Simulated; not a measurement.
The reference is KTaO₃ in the cubic perovskite structure (space group Pm-3m, No. 221).

```xyz
5
Lattice="3.9520 0.0000 0.0000 0.0000 3.9520 0.0000 0.0000 0.0000 3.9520" Properties=species:S:1:pos:R:3 pbc="T T T"
K      0.0000     0.0000     0.0000
Ta     1.9760     1.9760     1.9760
O      1.9760     0.0000     1.9760
O      0.0000     1.9760     1.9760
O      1.9760     1.9760     0.0000
```

Cartesian axes are those of the cell as printed.

All numbers come from Kohn–Sham DFT with the LDA functional, run with PAW and 420 eV plane waves, no SOC.

It is then changed as follows: uniaxial strain ε_zz = −1.80 %, all other strain components held at zero; the atoms relax in the strained cell.

Task: Predict the stress tensor and what it implies for the stiffness.

Result: Stress of the strained cell less that of the base (GPa, compression positive):
```
   1.55    0.00    0.00
   0.00    1.55    0.00
   0.00    0.00    9.71
```

Then −Δσ_ii/ε with ε = -0.0180 gives secant stiffness values (nonlinear terms included at this strain): C33 ≈ 539 GPa, C13 ≈ 86 GPa and C23 ≈ 86 GPa.

As a check, the harmonic strain energy −½ V₀ Δσ:ε is 6.7 meV/atom; the computed energy rise is 6.6 meV/atom.

No phonon test of stability was made.
